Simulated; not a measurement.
Start of a relaxation of (Ge)5/(ZnSe)11 zinc blende (110) superlattice on InP:

```xyz
32
Lattice="4.2148 0.0000 0.0000 0.0000 5.9557 0.0000 0.0000 0.0000 31.6622" Properties=species:S:1:pos:R:3 pbc="T T T"
Ge     0.0000     0.0000     0.0000
Ge     2.1074     1.4889     0.0000
Ge     2.1074     2.9779     1.9872
Ge     0.0000     4.4668     1.9872
Ge     0.0000     0.0000     3.9743
Ge     2.1074     1.4889     3.9743
Ge     2.1074     2.9779     5.9615
Ge     0.0000     4.4668     5.9615
Ge     0.0000     0.0000     7.9486
Ge     2.1074     1.4889     7.9486
Zn     2.1074     2.9779     9.9298
Se     0.0000     4.4668     9.9298
Zn     0.0000     0.0000    11.9049
Se     2.1074     1.4889    11.9049
Zn     2.1074     2.9779    13.8800
Se     0.0000     4.4668    13.8800
Zn     0.0000     0.0000    15.8552
Se     2.1074     1.4889    15.8552
Zn     2.1074     2.9779    17.8303
Se     0.0000     4.4668    17.8303
Zn     0.0000     0.0000    19.8054
Se     2.1074     1.4889    19.8054
Zn     2.1074     2.9779    21.7806
Se     0.0000     4.4668    21.7806
Zn     0.0000     0.0000    23.7557
Se     2.1074     1.4889    23.7557
Zn     2.1074     2.9779    25.7308
Se     0.0000     4.4668    25.7308
Zn     0.0000     0.0000    27.7060
Se     2.1074     1.4889    27.7060
Zn     2.1074     2.9779    29.6811
Se     0.0000     4.4668    29.6811
```

All values below come from PBE (plane waves to 420 eV, PAW). No spin–orbit coupling. Its k-point mesh 7×5×1, Fermi–Dirac width 0.01 eV.

Held fixed: cell quantities a, b, angles; free forces relaxed under 0.02 eV/Å.

What does it relax into, and how much energy is released?

The energy falls by 0.304 eV, and the end has space group Pmm2, which the start had and the run cannot lower.

```xyz
32
Lattice="4.2148 0.0000 0.0000 0.0000 5.9557 0.0000 0.0000 0.0000 31.9455" Properties=species:S:1:pos:R:3 pbc="T T T"
Ge     0.0000    -0.0401     0.0787
Ge     2.1074     1.3998    -0.0924
Ge     2.1074     2.7938     1.9885
Ge     0.0000     4.2606     1.9948
Ge     0.0000    -0.1545     4.0099
Ge     2.1074     1.3158     4.0099
Ge     2.1074     2.7938     6.0312
Ge     0.0000     4.2606     6.0250
Ge     0.0000    -0.0401     7.9410
Ge     2.1074     1.3998     8.1121
Zn     2.1074     2.9694    10.0081
Se     0.0000     4.5050    10.0594
Zn     0.0000     0.1205    12.0631
Se     2.1074     1.5453    12.0851
Zn     2.1074     3.0740    14.0607
Se     0.0000     4.5140    14.0258
Zn     0.0000     0.0906    16.0177
Se     2.1074     1.5323    16.0297
Zn     2.1074     3.0679    18.0072
Se     0.0000     4.5108    17.9990
Zn     0.0000     0.0888    19.9826
Se     2.1074     1.5311    19.9826
Zn     2.1074     3.0679    21.9579
Se     0.0000     4.5108    21.9662
Zn     0.0000     0.0906    23.9474
Se     2.1074     1.5323    23.9355
Zn     2.1074     3.0740    25.9045
Se     0.0000     4.5140    25.9394
Zn     0.0000     0.1205    27.9021
Se     2.1074     1.5453    27.8801
Zn     2.1074     2.9694    29.9571
Se     0.0000     4.5050    29.9058
```
